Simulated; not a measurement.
**W2C: two layers a cell, second turned by 180° and shifted by a/√3 one way, start P6_3mc**

Take W2C in a hypothetical ordered cell of the anti-CdI2 type (space group P-3m1, No. 164; a = 3.0415 Å, c = 4.6473 Å) as the base.

One thing is altered: the layers are restacked (two layers a cell, second turned by 180° and shifted by a/√3 one way, start P6_3mc; a/√3 is a third of the long diagonal of a hexagonal layer's cell, and shifts in brackets are in units of the in-plane vectors) and relaxed.

The values are results of r2SCAN+rVV10 (PAW, without spin-orbit coupling), not measurements. Γ-centred 18×18×5 mesh, Fermi–Dirac width 0.05 eV, for the changed cell.

| quantity | base | changed | shift |
|---|---|---|---|
| density | 16.93 g/cm³ | 17.05 g/cm³ | +0.12 g/cm³ |
| energy relative to the base (σ→0) (rounded to 0.01 eV) | 0.00 eV/atom | 0.00 eV/atom | 0.00 eV/atom |
| band gap | zero | zero | – |

No phonon test of stability was made. The final runs are not spin-polarised.
